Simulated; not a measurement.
The parent structure is BaTe in the rock salt structure (space group Fm-3m, No. 225).

```xyz
2
Lattice="0.0000 3.5322 3.5322 3.5322 0.0000 3.5322 3.5322 3.5322 0.0000" Properties=species:S:1:pos:R:3 pbc="T T T"
Ba     0.0000     0.0000     0.0000
Te     3.5322     3.5322     3.5322
```

Cartesian axes are those of the cell as printed.

The values are results of an electronic-structure code, PBE, PAW, cutoff 420 eV, scalar-relativistic without spin-orbit coupling, not measurements.

Strains are applied to the cell and any free atomic positions relax.

One change was made to it. Results:

The band gap falls by 0.051 eV to 1.60 eV; the valence-band top at Γ (three highest levels, from the VBM) goes from 0.00, 0.00, 0.00 eV to 0.00, -0.05, -0.09 eV; the energy increases by 1.3 meV/atom.

Problem. Name the change that was made.
A. tensor shear ε_xy = +2.00 %
B. tensor shear ε_xy = +0.29 %
C. tensor shear ε_xy = +1.43 %

Solution. C, tensor shear ε_xy = +1.43 %. For comparison, the valence-band top at Γ in the other runs: tensor shear ε_xy = +0.29 % gives 0.00, -0.01, -0.02 eV; tensor shear ε_xy = +2.00 % gives 0.00, -0.07, -0.13 eV.

Spin-orbit coupling, missing from the scalar runs, can matter with Te. Whether these cells are dynamically stable was not tested.
